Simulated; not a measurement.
# Response to strain in GaCuSe2

Take GaCuSe2 in the chalcopyrite structure (space group I-42d, No. 122; a = 5.508 Å, c = 10.962 Å) as the base. Axes: x, y, z lie along a, b, c of the conventional cell.

Strains are applied to the cell and any free atomic positions relax; under biaxial strain the out-of-plane vector relaxes too.

All numbers come from plane-wave PAW DFT at the LDA level (unnamed code 420 eV), no spin-orbit coupling.

Notes on the quantities. energy relative to the base: free energy F; in-plane stress: mean in-plane stress (compression positive).

```json
[
 {"case": "base", "energy relative to the base": "0 meV/atom", "in-plane stress": "–", "shortest interatomic distance": "2.353 Å", "out-of-plane strain": "–"},
 {"case": "biaxial strain −3.00 %, plane normal [001], relaxed out of plane", "energy relative to the base": "+11 meV/atom", "in-plane stress": "+3.0 GPa", "shortest interatomic distance": "2.332 Å", "out-of-plane strain": "+3.62 %"},
 {"case": "biaxial strain −2.25 %, plane normal [001], relaxed out of plane", "energy relative to the base": "+6.3 meV/atom", "in-plane stress": "+2.2 GPa", "shortest interatomic distance": "2.336 Å", "out-of-plane strain": "+2.72 %"},
 {"case": "biaxial strain −1.50 %, plane normal [001], relaxed out of plane", "energy relative to the base": "+2.8 meV/atom", "in-plane stress": "+1.4 GPa", "shortest interatomic distance": "2.342 Å", "out-of-plane strain": "+1.81 %"},
 {"case": "biaxial strain −0.75 %, plane normal [001], relaxed out of plane", "energy relative to the base": "+0.7 meV/atom", "in-plane stress": "+0.7 GPa", "shortest interatomic distance": "2.347 Å", "out-of-plane strain": "+0.91 %"}
]
```

Stability against distortions was not tested. All final runs are without spin polarisation.
